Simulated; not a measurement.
Starting structure for a constructed model of the (111)B surface of 3C silicon carbide, C-terminated, full C adlayer on top sites (bottom of the slab: 1 H on 1 bottom site).

```xyz
10
Lattice="3.0971 0.0000 0.0000 -1.5486 2.6822 0.0000 0.0000 0.0000 27.5000" Properties=species:S:1:pos:R:3 pbc="T T T"
Si     1.5486     0.8941     9.5707
C      0.0000     1.7881    10.2029
Si     0.0000     1.7881    12.0995
C      0.0000     0.0000    12.7317
Si     0.0000     0.0000    14.6283
C      1.5486     0.8941    15.2605
Si     1.5486     0.8941    17.1571
C      0.0000     1.7881    17.7893
H      1.5486     0.8941     8.0907
C      0.0000     1.7881    19.4093
```

These are PBE (plane waves to 420 eV, PAW) values and carry that method's errors.

Slab: 10 atoms, 11.3 Å thick at the start with caps and adatoms (thin: gaps and levels are the slab's own); k 10x10x1, smearing 0.025 eV, dipole-corrected; 2 atoms held, the rest relaxed; symmetry of the start imposed; spin-polarised, no spin-orbit, no U. The 1 μB set on the C adatom at the start was nearly all lost (0.06 μB a cell at the end); other magnetic states were not compared. Held atoms (counted from 1): 1, 2.

### Question
Which atoms move most when this structure relaxes, how far, and what energy is gained?

### Answer
the energy falls by 0.46 eV. It is one candidate, not shown to be the stable structure of the face. Moves over a fifth of the largest (Å, atoms counted from 1):

```csv
atom,Δx,Δy,Δz
C10,0.00,0.00,-0.17
C8,0.00,0.00,0.05
```

Path of the relaxation:

```
step  E − E_final (eV)
----  ----------------
1                0.465
2                0.159
3                0.112
4                0.001
5                0.000
6                0.000
```
